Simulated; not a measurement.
Consider TiB2 (space group P6/mmm, No. 191; a = 3.032 Å, c = 3.224 Å).

Structures relaxed with plane-wave PAW DFT at the PBE level (unnamed code 420 eV), no SOC.

Base:

Simulated powder pattern, Cu Kα, λ = 1.54184 Å (kinematic, ideal powder, no thermal factors, no anomalous dispersion; the 10 strongest lines at most, above 2 %, up to 2θ = 90°):

```csv
2θ (°),I/Imax (%),hkl
27.67,20,(001)
34.15,57,(100)
44.50,100,(101)
57.13,9.2,(002)
61.13,22,(110)
68.27,13,(102)
68.38,8.7,(111)
71.92,5.4,(200)
78.69,15,(201)
88.54,15,(112)
```

One thing is altered: full substitution Ti → Hf; the structure is relaxed again.

After the change:

Simulated powder pattern, Cu Kα, λ = 1.54184 Å (kinematic, ideal powder, no thermal factors, no anomalous dispersion; the 10 strongest lines at most, above 2 %, up to 2θ = 90°):

```tsv
2θ (°)	I/Imax (%)	hkl
25.55	44	(001)
32.88	81	(100)
42.10	100	(101)
52.50	9.5	(002)
58.70	20	(110)
63.35	26	(102)
65.06	23	(111)
68.94	10	(200)
74.84	19	(201)
82.63	16	(112)
```

The indices refer to each structure's own conventional cell; one index is shown for lines that coincide.

Stability against distortions was not tested. All final runs are without spin polarisation.
